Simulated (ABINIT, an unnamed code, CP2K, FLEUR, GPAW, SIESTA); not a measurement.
# Code comparison for CsCl (Pm-3m, 2 atoms in the cell)

Self-consistent single point.

```yaml
crystal:
  lattice:
    - [4.11594, 0.00000, 0.00000]
    - [0.00000, 4.11594, 0.00000]
    - [0.00000, 0.00000, 4.11594]
  atoms:
    - { symbol: Cs, position: [0.00000, 0.00000, 0.00000] }
    - { symbol: Cl, position: [0.50000, 0.50000, 0.50000] }
```

Shared settings, as the unnamed code writes them: kpoints.mp_grid.grid = 4 4 4; scf.occupations.method = fermi_dirac; scf.occupations.width = 0.01 eV. Potentials and cutoffs stand in the table.

```tsv
code	model	pressure (GPa)	gap on the mesh (eV)	cutoff
CP2K	LDA (Pade form), GPW, DZVP-MOLOPT-SR-GTH basis, GTH-PADE potentials (GTH_POTENTIALS)	-1.96	4.842	grid 500 Ry
unnamed code	LDA (PW92), default PAW files made with PBE	-2.03	4.868	420 eV
SIESTA	LDA PW92, numerical atomic orbitals DZP, PseudoDojo LDA standard norm-conserving potentials (rewritten from UPF to PSML)	-1.72	4.423	grid 400 Ry
FLEUR	LDA (Perdew-Zunger), all-electron FLAPW (FLEUR), scalar-relativistic valence	–	4.987	Kmax 3.8 1/bohr
ABINIT	LDA (PW92), PAW (JTH v2.0 LDA PAW)	-2.09	4.855	52 Ry
GPAW	LDA (Perdew-Wang 92), GPAW PAW datasets LDA (gpaw-data 1.0.1)	-2.03	4.868	550 eV
```

A dash marks a value that a program does not give, or that is left out as unsure.

Gaps are read on the mesh.

The spread over the programs that give each value: pressure within 0.37 GPa; gap on the mesh within 0.564 eV.

CP2K and SIESTA use small atom-centred bases, whose incompleteness enters pressures, forces and empty levels differently from a plane-wave cutoff. FLEUR treats all electrons, but the usual bases taken here (sphere radii, linearisation, local orbitals, empty states) were not tested for convergence, so the values are no reference for the others. The unnamed code's pressure is given at a fixed set of plane waves, as the other plane-wave codes print theirs. In the gap, SIESTA (by 0.445) lies more than 0.12 eV from the median of the plane-wave programs.

The starting cell comes from a database of computed structures (which also holds hypothetical and non-ambient phases and stackings), without a prior relaxation at this level. Its lattice was rescaled by a random factor within 2.5 % of one.

Left out of this page: Elk (failed or unconverged).

Keys are those of the unnamed code.
